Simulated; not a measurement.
A structure of Ru 8H (hchhhhhc) (a stacking that need not occur in nature) off equilibrium:

```yaml
crystal:
  lattice:
    - [2.69534, 0.00000, 0.00000]
    - [-1.34767, 2.33423, 0.00000]
    - [0.00000, 0.00000, 17.60590]
  atoms:
    - { symbol: Ru, position: [0.00000, 0.00000, 0.00000] }
    - { symbol: Ru, position: [0.66667, 0.33333, 0.12500] }
    - { symbol: Ru, position: [0.33333, 0.66667, 0.25000] }
    - { symbol: Ru, position: [0.66667, 0.33333, 0.37500] }
    - { symbol: Ru, position: [0.33333, 0.66667, 0.50000] }
    - { symbol: Ru, position: [0.66667, 0.33333, 0.62500] }
    - { symbol: Ru, position: [0.33333, 0.66667, 0.75000] }
    - { symbol: Ru, position: [0.66667, 0.33333, 0.87500] }
```

The numbers are results of PBE (plane waves to 420 eV, PAW), not measurements. Scalar-relativistic, without spin–orbit coupling; the runs are not spin-polarised. Its k-point mesh 27×27×6, Fermi–Dirac width 0.1 eV.

**Question.** What forces act on the atoms (eV/Å, in the order given), and what is the pressure?

**Answer.** 
```tsv
atom	Fx	Fy	Fz
Ru1	0.000	0.000	0.000
Ru2	0.000	0.000	-0.107
Ru3	0.000	0.000	0.445
Ru4	0.000	0.000	-0.119
Ru5	0.000	0.000	0.000
Ru6	0.000	0.000	0.119
Ru7	0.000	0.000	-0.445
Ru8	0.000	0.000	0.107
```

Pressure: -0.98 GPa.
